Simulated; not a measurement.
Step 2 of the relaxation of S vacancy in MgS (Fm-3m), charge +2: positions (Å) and forces (eV/Å). Method: PBE, PAW (plane waves to 420 eV). 2×2×2 shifted k-points, no spin polarisation. The relaxation began from host sites, with small random moves.

```
63
Lattice="10.4594 0.0000 0.0000 0.0000 10.4594 0.0000 0.0000 0.0000 10.4594" Properties=species:S:1:pos:R:3:forces:R:3 pbc="T T T"
Mg     0.0188     0.0228    -0.1543   -0.0886   -0.0607   -0.2838
Mg    -0.0195     2.7737     2.5880    0.0372    0.2888    0.0460
Mg     2.7857     0.0155     2.6479    0.2225   -0.0705   -0.1449
Mg     2.6299     2.6210    -0.0064   -0.0027    0.0482   -0.0493
S     -0.0190     2.5954     0.0162    0.0727   -0.2411    0.2278
S      2.5590     0.0186     0.0261   -0.0656   -0.0785    0.2962
S      2.5368     2.5496     2.6070   -0.0783   -0.0839    0.0338
Mg    -0.0321     0.0011     5.3975    0.1517    0.0370    0.2136
Mg     0.0037     2.6032     7.8479   -0.0287    0.2369   -0.0677
Mg     2.5989    -0.0015     7.8500    0.2403   -0.0050   -0.0270
Mg     2.6267     2.6240     5.2412   -0.0157    0.0053   -0.0145
S      0.0003     0.0052     7.8530   -0.0249   -0.0215   -0.0591
S     -0.0176     2.5768     5.1634    0.0813   -0.2184   -0.0785
S      2.5844    -0.0124     5.1875   -0.2751    0.1014   -0.0780
S      2.6018     2.6078     7.8334   -0.0413   -0.0554    0.0228
Mg     0.0011     5.2309     0.0056    0.0059    0.0234   -0.2056
Mg     0.0074     7.6771     2.5871   -0.0347   -0.1920    0.1106
Mg     2.6091     5.2342     2.6186    0.1886   -0.0168   -0.0181
Mg     2.6207     7.8323    -0.0081    0.0660    0.0086   -0.0192
S      0.0036     5.2341     2.6122   -0.0015   -0.0403   -0.0033
S      0.0254     7.8864     0.0549   -0.1393    0.2580    0.0934
S      2.6103     5.2252     0.0092   -0.0777   -0.0030    0.0645
S      2.5931     7.8988     2.6271   -0.2432    0.1450   -0.0774
Mg     0.0020     5.2227     5.2121   -0.0068    0.0413    0.2170
Mg    -0.0028     7.8612     7.8424    0.0092   -0.2197   -0.0172
Mg     2.6261     5.2260     7.8422   -0.0739    0.0137    0.0032
Mg     2.6251     7.8417     5.2401    0.0077   -0.0579    0.0225
S     -0.0019     5.2361     7.8424    0.0111    0.0005   -0.0370
S     -0.0102     7.9116     5.1618    0.0610    0.0576   -0.1426
S      2.6056     5.2272     5.2159   -0.0609    0.0101   -0.0463
S      2.6047     7.8476     7.8391   -0.0824    0.0695    0.0134
Mg     5.2440     0.0055     0.0103   -0.0809   -0.0187   -0.2256
Mg     5.2358     2.6005     2.6133   -0.0350    0.2250   -0.0063
Mg     7.6887    -0.0012     2.5855   -0.2604    0.0067    0.0638
Mg     7.8305     2.6313    -0.0191   -0.0453    0.0346   -0.0506
S      5.2383     0.0105     2.6081   -0.0412   -0.0154    0.0058
S      5.2275     2.6088     0.0084   -0.0066   -0.0526    0.0335
S      7.8733     0.0023     0.0234    0.3143   -0.0242    0.2170
S      7.8880     2.5808     2.5808    0.1543   -0.2181    0.1205
Mg     5.2221    -0.0067     5.2132    0.0552    0.0119    0.2290
Mg     5.2241     2.6278     7.8420    0.0075   -0.0847   -0.0022
Mg     7.8524     0.0043     7.8429   -0.2045   -0.0150   -0.0376
Mg     7.8408     2.6322     5.2433   -0.0539   -0.0113   -0.0332
S      5.2342    -0.0024     7.8440   -0.0211    0.0216   -0.0164
S      5.2325     2.6015     5.2151   -0.0004   -0.0449   -0.0608
S      7.9053    -0.0031     5.1609    0.0173    0.0614   -0.1306
S      7.8477     2.6093     7.8390    0.0652   -0.0676   -0.0100
Mg     5.2283     5.2314    -0.0030    0.0050   -0.0010    0.0372
Mg     5.2261     7.8600     2.6186    0.0073   -0.2215   -0.0134
Mg     7.8614     5.2250     2.6093   -0.2358    0.0418    0.0005
Mg     7.8214     7.8335    -0.0167    0.0203   -0.0140   -0.0155
S      5.2227     5.2184     2.6146    0.0234    0.0148    0.0043
S      5.2199     7.8514     0.0057   -0.0045    0.0811    0.0486
S      7.8546     5.2399     0.0038    0.0334   -0.0091    0.0476
S      7.8589     7.8894     2.6024    0.3048    0.1293   -0.0164
Mg     5.2316     5.2292     5.2355   -0.0064    0.0033   -0.0509
Mg     5.2243     7.8337     7.8466    0.0168    0.0630   -0.0128
Mg     7.8341     5.2252     7.8410    0.0605    0.0308    0.0026
Mg     7.8427     7.8362     5.2326   -0.0542   -0.0158    0.0131
S      5.2273     5.2258     7.8443    0.0127    0.0171   -0.0088
S      5.2339     7.8516     5.2239    0.0074    0.0541   -0.0519
S      7.8507     5.2342     5.2187    0.0744   -0.0163   -0.0789
S      7.8566     7.8556     7.8418    0.0563    0.0533    0.0027
```

The cell's energy here lies 0.15 eV above the relaxed end, reached after 5 steps.
